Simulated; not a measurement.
**A computed series for NaI: pressure series**

The reference is NaI in the rock salt structure (space group Fm-3m, No. 225).

```
CELL_PARAMETERS angstrom
      0.00000     3.23007     3.23007
      3.23007     0.00000     3.23007
      3.23007     3.23007     0.00000
ATOMIC_POSITIONS crystal
  I  0.00000 0.00000 0.00000
  Na 0.50000 0.50000 0.50000
```

Cell and atoms are relaxed at each pressure.

Computed with r2SCAN/PAW, no spin-orbit coupling.

```json
[
 {"change": "base", "band gap": "4.45 eV", "lattice parameter a": "646.0 pm", "electron mass": "0.28 mₑ (at Γ)", "gap character": "direct at Γ"},
 {"change": "pressure −2 GPa", "band gap": "3.98 eV", "lattice parameter a": "685.2 pm", "electron mass": "0.31 mₑ (at Γ)", "gap character": "direct at Γ"},
 {"change": "pressure −1 GPa", "band gap": "4.25 eV", "lattice parameter a": "660.8 pm", "electron mass": "0.29 mₑ (at Γ)", "gap character": "direct at Γ"},
 {"change": "pressure 3 GPa", "band gap": "4.89 eV", "lattice parameter a": "619.0 pm", "electron mass": "0.27 mₑ (at Γ)", "gap character": "direct at Γ"},
 {"change": "pressure 7 GPa", "band gap": "5.34 eV", "lattice parameter a": "597.7 pm", "electron mass": "0.26 mₑ (at Γ)", "gap character": "direct at Γ"},
 {"change": "pressure 15 GPa", "band gap": "5.06 eV", "lattice parameter a": "571.8 pm", "electron mass": "1.1 mₑ along k, 0.27 mₑ across (at X)", "gap character": "indirect, Γ → X"},
 {"change": "pressure 30 GPa", "band gap": "4.39 eV", "lattice parameter a": "544.0 pm", "electron mass": "1.1 mₑ along k, 0.24 mₑ across (at X)", "gap character": "indirect, Γ → X"},
 {"change": "pressure 50 GPa", "band gap": "3.68 eV", "lattice parameter a": "521.6 pm", "electron mass": "1.1 mₑ along k, 0.21 mₑ across (at X)", "gap character": "indirect, Γ → X"},
 {"change": "pressure 75 GPa", "band gap": "2.94 eV", "lattice parameter a": "503.0 pm", "electron mass": "1.1 mₑ along k, 0.19 mₑ across (at X)", "gap character": "indirect, Γ → X"},
 {"change": "pressure 100 GPa", "band gap": "2.29 eV", "lattice parameter a": "489.5 pm", "electron mass": "1.1 mₑ along k, 0.18 mₑ across (at X)", "gap character": "indirect, Γ → X"}
]
```

Spin-orbit coupling, missing from the scalar runs, can matter with I. Load acts through the strain it causes; cell and atoms are relaxed under it. Masses are band curvatures over ±0.01 Å⁻¹ around the edge. Along k means along the line from Γ to the band edge. No phonon test of stability was made. Competing high-pressure phases were not computed.
